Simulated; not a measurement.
Be2Ta (Fd-3m), PBEsol, DFPT electron-phonon coupling, linearised Boltzmann equation: phonon-limited resistivity 38.6 μΩ·cm at 300 K, 56.1 μΩ·cm at 400 K, current-weighted mean free path 4.7 nm, Drude plasma energy 3.22 eV.

Task: Estimate the electronic thermal conductivity at 300 K by the Wiedemann-Franz law (L₀ = 2.44×10⁻⁸ W·Ω/K²).

Result: L₀T/ρ = 2.44×10⁻⁸ × 300/(38.6×10⁻⁸) = 19.0 W/(m·K). Inelastic scattering puts the true Lorenz number somewhat under L₀ near and below the Debye temperature.

Task: What temperature coefficient of resistance follows, and how does it compare with 1/T?

Result: (ρ₄₀₀ − ρ₃₀₀)/(100 K × ρ₃₀₀) = 4.53×10⁻³ K⁻¹, against 1/T = 3.33×10⁻³ K⁻¹ for a resistivity proportional to T. It lies higher because phonons are still being populated at 300 K; impurities would add a constant and lower it.

Task: What is the classical skin depth at 10 GHz (nonmagnetic, μ₀ = 1.257×10⁻⁶ H/m)?

Result: δ = √(ρ/(π f μ₀)) = 3130 nm.

A metal at this level (no band gap). Only scattering by harmonic phonons is included (no impurities, grain boundaries, electron-electron scattering or thermal expansion). Spin-orbit coupling is left out, which matters with elements this heavy. Halving the electron mesh (24x24x24) moves the resistivity by up to 6 % at 300 K, the mean free path by up to 7 %. Smearing 0.20 eV; phonons on a 4x4x4 q mesh, which this run doesn't test.

Computed structure with no diffraction record at hand here (it may be known, metastable or hypothetical): Be2Ta (Fd-3m).
